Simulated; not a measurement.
Start of a relaxation of a bare Ta wire along [111], 19 atoms a period:

```yaml
crystal:
  lattice:
    - [22.00000, 0.00000, 0.00000]
    - [0.00000, 20.50000, 0.00000]
    - [0.00000, 0.00000, 2.86654]
  atoms:
    - { symbol: Ta, position: [0.25431, 0.50000, 0.66667] }
    - { symbol: Ta, position: [0.31573, 0.38583, 0.00000] }
    - { symbol: Ta, position: [0.31573, 0.61417, 0.00000] }
    - { symbol: Ta, position: [0.37715, 0.27166, 0.33333] }
    - { symbol: Ta, position: [0.37715, 0.50000, 0.33333] }
    - { symbol: Ta, position: [0.37715, 0.72834, 0.33333] }
    - { symbol: Ta, position: [0.43858, 0.38583, 0.66667] }
    - { symbol: Ta, position: [0.43858, 0.61417, 0.66667] }
    - { symbol: Ta, position: [0.50000, 0.27166, 0.00000] }
    - { symbol: Ta, position: [0.50000, 0.50000, 0.00000] }
    - { symbol: Ta, position: [0.50000, 0.72834, 0.00000] }
    - { symbol: Ta, position: [0.56142, 0.38583, 0.33333] }
    - { symbol: Ta, position: [0.56142, 0.61417, 0.33333] }
    - { symbol: Ta, position: [0.62285, 0.27166, 0.66667] }
    - { symbol: Ta, position: [0.62285, 0.50000, 0.66667] }
    - { symbol: Ta, position: [0.62285, 0.72834, 0.66667] }
    - { symbol: Ta, position: [0.68427, 0.38583, 0.00000] }
    - { symbol: Ta, position: [0.68427, 0.61417, 0.00000] }
    - { symbol: Ta, position: [0.74569, 0.50000, 0.33333] }
```

The numbers are results of PBE (plane waves to 420 eV, PAW), not measurements. Mesh 1×1×22. No spin polarisation, so a magnetic state wasn't tested. It repeats along c; a and b span vacuum. An idealised model, cut from the bulk lattice. Values not marked SOC lack spin–orbit coupling. Fermi–Dirac width 0.05 eV. Atoms and the period are free.

Q: What does it relax into, and how much energy is released?

A: The free energy falls by 1.100 eV a period.

```yaml
crystal:
  lattice:
    - [22.00000, 0.00000, 0.00000]
    - [0.00000, 20.50000, 0.00000]
    - [0.00000, 0.00000, 2.79583]
  atoms:
    - { symbol: Ta, position: [0.26179, 0.50000, 0.68014] }
    - { symbol: Ta, position: [0.31717, 0.38672, 0.99999] }
    - { symbol: Ta, position: [0.31717, 0.61328, 0.99999] }
    - { symbol: Ta, position: [0.38089, 0.27861, 0.31984] }
    - { symbol: Ta, position: [0.37809, 0.50000, 0.33386] }
    - { symbol: Ta, position: [0.38089, 0.72139, 0.31984] }
    - { symbol: Ta, position: [0.43904, 0.38670, 0.66613] }
    - { symbol: Ta, position: [0.43904, 0.61330, 0.66613] }
    - { symbol: Ta, position: [0.50000, 0.27344, 0.00000] }
    - { symbol: Ta, position: [0.50000, 0.50000, 0.00000] }
    - { symbol: Ta, position: [0.50000, 0.72656, 0.00000] }
    - { symbol: Ta, position: [0.56096, 0.38670, 0.33387] }
    - { symbol: Ta, position: [0.56096, 0.61330, 0.33387] }
    - { symbol: Ta, position: [0.61911, 0.27861, 0.68016] }
    - { symbol: Ta, position: [0.62191, 0.50000, 0.66614] }
    - { symbol: Ta, position: [0.61911, 0.72139, 0.68016] }
    - { symbol: Ta, position: [0.68283, 0.38672, 0.00001] }
    - { symbol: Ta, position: [0.68283, 0.61328, 0.00001] }
    - { symbol: Ta, position: [0.73821, 0.50000, 0.31986] }
```
